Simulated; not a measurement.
```yaml
crystal:
  lattice:
    - [3.80647, 0.00000, 0.00000]
    - [0.00000, 3.80647, 0.00000]
    - [0.00000, 0.00000, 3.80647]
  atoms:
    - { symbol: W, position: [0.00000, 0.00000, 0.00000] }
    - { symbol: O, position: [0.00000, 0.00000, 0.50000] }
    - { symbol: O, position: [0.50000, 0.00000, 0.00000] }
    - { symbol: O, position: [0.00000, 0.50000, 0.00000] }
```

All values below come from r2SCAN with spin-orbit coupling, rigid bands (plane waves, PAW). Condition of this run: hydrostatic pressure -2 GPa (the target of the relaxation). Cell: cell and atoms relaxed with r2SCAN, then loaded as said.

Predict the electron conductivity mass (n e² τ/σ) at 300 K, by direction if it differs.

0.30 mₑ.

Predict the hole conductivity mass (n e² τ/σ) at 300 K, by direction if it differs.

1.96 mₑ.

And the band gap?

0.73 eV at this level; semilocal functionals usually fall short of the measured gap.

Rigid bands, one relaxation time for all states, no polarons.

WO3 under load (space group Pm-3m) is not the form stable at room temperature and pressure; it is a metastable, high-pressure, high- or low-temperature or hypothetical form.
